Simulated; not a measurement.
The parent structure is TaC in the rock salt structure (space group Fm-3m, No. 225; a = 4.463 Å; relaxed with 0.1 eV smearing).

All numbers come from r2SCAN, spin-orbit coupling left out, earlier PAW set.

Base values:

```
Property    Value
--------  -------
Pressure  0.0 GPa
```

Now apply this change: every lattice vector is stretched by 1.74 %; the atoms relax in the strained cell.

Question: What happens to the energy relative to the base and pressure?

Answer: The energy grows by 30 meV/atom; the pressure goes from zero to -15.7 GPa.

No phonon test of stability was made. All final runs are without spin polarisation. An odd electron count without spin: TaC.
